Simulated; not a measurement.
**How far PBE and PBEsol part for PbTe, pressure 7 GPa**

Take PbTe in the rock salt structure (space group Fm-3m, No. 225; a = 6.5690 Å) as the base.

(Cell as relaxed with PBE.)

Levels (PAW): PBE (420 eV, no spin-orbit coupling); PBEsol (420 eV, no spin-orbit coupling).

Each level relaxes its own structure.

| base | PBE | PBEsol |
|---|---|---|
| volume per atom | 35.43 Å³ | 33.42 Å³ |
| lattice parameter a | 6.569 Å | 6.442 Å |
| band gap | 0.83 eV | 0.65 eV |

Modification: a hydrostatic pressure of 7 GPa.

```tsv
quantity	PBE	PBEsol
band gap	0.52 eV	0.34 eV
electron mass (principal values)	0.100, 0.100, 0.22 mₑ (at L)	0.094, 0.094, 0.16 mₑ (at L)
lattice parameter a	6.282 Å	6.191 Å
```

PBE's band gap lies 0.186 eV above PBEsol's; PBE's lattice parameter a lies 0.0904 Å above PBEsol's (1.5 %). Neither level is exact; PBEsol is the comparison here, not a measurement.

Spin-orbit coupling, missing from the scalar runs, can matter with Pb and Te. Load acts through the strain it causes; cell and atoms are relaxed under it. Masses are band curvatures over ±0.01 Å⁻¹ around the edge. Whether these cells are dynamically stable was not tested. Competing high-pressure phases were not computed.
